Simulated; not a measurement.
**Element substitutions in Sn**

Start from Sn (space group I4_1/amd, No. 141; a = 5.8878 Å, c = 3.1845 Å).

Each row replaces one element on all its sites; cell and atoms are relaxed.

Computed with r2SCAN (plane waves to 500 eV, PAW, scalar-relativistic without spin-orbit coupling), earlier PAW set.

### Question
Only one of these has a band gap. Which?
A) Sn → C
B) Sn → Ni
C) Sn → H
D) Sn → Cd

### Answer
A, Sn → C. Computed: Sn → Cd: zero; Sn → C: 4.36 eV; Sn → H: zero; Sn → Ni: zero

Only Ni was run with spin polarisation, and it ended ferromagnetic; C, H and Cd were run non-magnetic. No phonon test of stability was made. As relaxed here, Cd, H and Ni are hypothetical phases, not in the database extracts checked. C and H left the parent's structure type on relaxing: both ended in the diamond structure (Fd-3m), so the gap for C is that of diamond.

The program is an electronic-structure code.
